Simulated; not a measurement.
**Response to strain in ZnSe**

Base system: ZnSe in the zinc blende structure (space group F-43m, No. 216; a = 5.633 Å). Axes: x, y, z lie along the cube axes.

Strains are applied to the cell and any free atomic positions relax.

Calculations: DFT with PBEsol, PAW potentials and a 420 eV plane-wave cutoff, no spin-orbit coupling.

Notes on the quantities. energy relative to the base: free energy F; pressure: mean of the normal stresses, compression positive.

```csv
variant,energy relative to the base,band gap,pressure
base,0 meV/atom,1.24 eV,0.00 GPa
tensor shear ε_xy = +1.43 %,+2.3 meV/atom,1.14 eV,0.01 GPa
tensor shear ε_xy = +0.86 %,+0.8 meV/atom,1.18 eV,0.01 GPa
tensor shear ε_xy = +1.14 %,+1.4 meV/atom,1.16 eV,0.01 GPa
tensor shear ε_xy = +1.71 %,+3.2 meV/atom,1.12 eV,0.01 GPa
tensor shear ε_xy = +0.57 %,+0.4 meV/atom,1.20 eV,0.00 GPa
tensor shear ε_xy = +2.00 %,+4.4 meV/atom,1.10 eV,0.02 GPa
tensor shear ε_xy = +0.29 %,+0.1 meV/atom,1.22 eV,0.00 GPa
```

No phonon test of stability was made.
